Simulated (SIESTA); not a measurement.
**One base run on GeSe (Pnma, 8 atoms in the cell) and variants with one to three settings moved**

```xyz
8
Lattice="11.0489 0.0000 0.0000 0.0000 3.7175 0.0000 0.0000 0.0000 4.5785" Properties=species:S:1:pos:R:3 pbc="T T T"
Ge     1.4264     0.9294     0.5448
Ge     9.6225     2.7881     4.0337
Ge     4.0980     2.7881     2.8341
Ge     6.9509     0.9294     1.7444
Se     9.3836     0.9294     2.3601
Se     1.6653     2.7881     2.2184
Se     7.1898     2.7881     0.0708
Se     3.8592     0.9294     4.5077
```

Base run A: GGA PBE, numerical atomic orbitals TZP, PseudoDojo PBE standard norm-conserving potentials (rewritten from UPF to PSML) (SIESTA), self-consistent single point.

Its settings: XC.functional = GGA; XC.authors = PBE; potentials = PseudoDojo PBE standard; PAO.BasisSize = TZP; PAO.EnergyShift = 0.01 Ry; MeshCutoff = 300 Ry; kgrid.MonkhorstPack = 2 4 3; OccupationFunction = FD; ElectronicTemperature = 10 K; MaxSCFIterations = 150; SCF.Mixer.Method = Pulay; SCF.Mixer.Weight = 0.2; SCF.Mixer.History = 6; SCF.DM.Tolerance = 1.0E-04.

The starting cell comes from a database of computed structures (which also holds hypothetical and non-ambient phases and stackings), without a prior relaxation at this level. Its lattice was rescaled by a random factor within 2.5 % of one. Values carry the incompleteness of an atom-centred basis. In the base run, with a pressure of about 9 GPa the cell is away from its equilibrium volume at this level. In the base run, forces exceed 1 eV/Å.

ΔF is the free energy per atom less that of run A. A dash stands where there is no value to compare (another energy zero or no entropy term, no result, no spin, no clean gap, or a mesh too coarse for one). Absolute energies have different zeros for different potentials, functionals, Hubbard and dispersion terms and are not compared across them.

Run A gave: pressure (GPa) 8.67; largest force (eV/Å) 1.534; gap on the mesh (eV) 0.845; k-points 15.

Runs:
- B: lattice scaled by 0.97
- C: XC.authors: PBE → PBEsol; pseudopotentials: PseudoDojo PBE standard → PseudoDojo PBEsol standard [GGA PBEsol]
- D: kgrid.MonkhorstPack: 2 4 3 → 4 12 10
- E: SCF.DM.Tolerance: 1.0E-04 → 1.0E-03
- F: MeshCutoff: 300 Ry → 400 Ry
- G: Diag.Algorithm: default → QR
- H: MaxSCFIterations: 150 → 300; SCF.Mixer.Weight: 0.2 → 0.1; SCF.Mix: default → Hamiltonian

Q: What does run D change against A?

A: The free energy falls by 8.5 meV/atom, the pressure goes from 8.67 to 8.53 GPa, the largest force goes from 1.534 to 1.549 eV/Å and the gap on the mesh goes from 0.845 to 0.855 eV.

Q: What does run F change against A?

A: The free energy rises by 5.7 meV/atom, the pressure hardly changes (8.67 to 8.57 GPa), the largest force moves little (1.534 to 1.536 eV/Å) and the gap on the mesh stays at 0.845 eV.

```
run  ΔF (meV/atom)  pressure (GPa)  largest force (eV/Å)  gap on the mesh (eV)  k-points
---  -------------  --------------  --------------------  --------------------  --------
A             0.00            8.67                 1.534                 0.845        15
B            162.4           17.30                 2.657                 0.607        15
C                –            5.40                 1.389                 0.784        15
D             -8.5            8.53                 1.549                 0.855       267
E             0.00            8.67                 1.534                 0.845        15
F              5.7            8.57                 1.536                 0.845        15
G             0.00            8.67                 1.534                 0.845        15
H             0.00            8.67                 1.534                 0.845        15
```
